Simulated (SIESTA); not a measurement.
SIESTA run on CdSe (F-43m, 2 atoms in the cell): self-consistent single point.

Method of the run: GGA PBE, numerical atomic orbitals TZP, PseudoDojo PBE standard norm-conserving potentials (rewritten from UPF to PSML) run with SIESTA 5.4.2.

The change in words: lattice scaled by 0.98. Reference geometry:
```xyz
2
Lattice="0.0000 3.0954 3.0954 3.0954 0.0000 3.0954 3.0954 3.0954 0.0000" Properties=species:S:1:pos:R:3 pbc="T T T"
Cd     0.0000     0.0000     0.0000
Se     4.6432     4.6432     4.6432
```

Reference input (self-consistent single point, DFT, GGA PBE, numerical atomic orbitals TZP, PseudoDojo PBE standard norm-conserving potentials (rewritten from UPF to PSML)): XC.functional = GGA; XC.authors = PBE; potentials = PseudoDojo PBE standard; PAO.BasisSize = TZP; PAO.EnergyShift = 0.01 Ry; MeshCutoff = 300 Ry; kgrid.MonkhorstPack = 6 6 6; OccupationFunction = FD; ElectronicTemperature = 10 K; MaxSCFIterations = 150; SCF.Mixer.Method = Pulay; SCF.Mixer.Weight = 0.1. This run's input differs from it in these lines:

```diff
@@ -10,7 +10,7 @@
 %endblock ChemicalSpeciesLabel
-LatticeConstant              4.377622 Ang
+LatticeConstant              4.290069 Ang
 %block LatticeVectors
-     0.000000000    0.707106735    0.707106735
-     0.707106735    0.000000000    0.707106735
-     0.707106735    0.707106735    0.000000000
+     0.000000000    0.707106809    0.707106809
+     0.707106809    0.000000000    0.707106809
+     0.707106809    0.707106809    0.000000000
 %endblock LatticeVectors
@@ -19,3 +19,3 @@
      0.000000000    0.000000000    0.000000000  1
-     1.060660103    1.060660103    1.060660103  2
+     1.060660213    1.060660213    1.060660213  2
 %endblock AtomicCoordinatesAndAtomicSpecies
```

The program printed (abridged):

```
        iscf     Eharris(eV)        E_KS(eV)     FreeEng(eV)     dDmax    Ef(eV) dHmax(eV)
   scf:    1    -8059.845373    -8065.704775    -8065.704775  1.456706 -2.867215 12.464218
   scf:    2    -8068.144632    -8066.981905    -8066.981905  0.113585 -3.575256  9.320290
   scf:    3    -8069.208588    -8068.491324    -8068.491324  0.309929 -3.776823  0.879227
   scf:    4    -8067.280029    -8067.998032    -8067.998032  0.185087 -3.317669  5.680622
   scf:    5    -8068.599973    -8068.485580    -8068.485580  0.251440 -3.453121  1.003451
   [... 2 lines left out ...]
   scf:    8    -8068.500777    -8068.500897    -8068.500897  0.007359 -3.619270  0.067248
   scf:    9    -8068.500999    -8068.500966    -8068.500966  0.002443 -3.638888  0.000114
   scf:   10    -8068.500966    -8068.500966    -8068.500966  0.000063 -3.638370  0.001957
   scf:   11    -8068.500966    -8068.500966    -8068.500966  0.000070 -3.638922  0.000035
SCF Convergence by DM+H criterion
max |DM_out - DM_in|         :     0.0000696057
max |H_out - H_in|      (eV) :     0.0000354141
SCF cycle converged after 11 iterations

Using DM_out to compute the final energy and forces

siesta: E_KS(eV) =            -8068.5010

siesta: E_KS - E_eggbox =     -8068.5010

siesta: Atomic forces (eV/Ang):
     1    0.000127    0.000127    0.000127
     2   -0.000130   -0.000130   -0.000129
   Tot   -0.000003   -0.000003   -0.000002
   Max    0.000130
   Res    0.000128    sqrt( Sum f_i^2 / 3N )
   Max    0.000130    constrained

Stress tensor Voigt[x,y,z,yz,xz,xy] (kbar):      -17.91      -17.91      -17.91       -0.77       -0.77       -0.77
(Free)E + p*V (eV/cell)    -8067.8768
Target enthalpy (eV/cell)    -8068.5010

siesta: Program's energy decomposition (eV):
siesta: FreeEng =     -8068.500966

   [... lines left out ...]
siesta:    -0.011179   -0.000479   -0.000479
siesta:    -0.000479   -0.011179   -0.000479
siesta:    -0.000479   -0.000479   -0.011179

siesta: Cell volume =         55.831319 Ang**3

siesta: Pressure (static):
siesta:                Solid            Molecule  Units
siesta:           0.00012175          0.00012187  Ry/Bohr**3
siesta:           0.01117869          0.01118915  eV/Ang**3
siesta:          17.91022861         17.92699509  kBar
```

The run converged in 11 iterations. Against the reference run the free energy rises by 2.4 meV/atom (the two cells lie on either side of the energy minimum, so this small difference is comparable with the error of the real-space mesh), the pressure goes from -1.66 to 1.79 GPa and the gap on the mesh goes from 0.603 to 0.749 eV.

The starting cell comes from a database of computed structures (which also holds hypothetical and non-ambient phases and stackings), without a prior relaxation at this level. Its lattice was rescaled by a random factor within 2.5 % of one. For this run, on top of that: lattice scaled by 0.98. Values carry the incompleteness of an atom-centred basis.
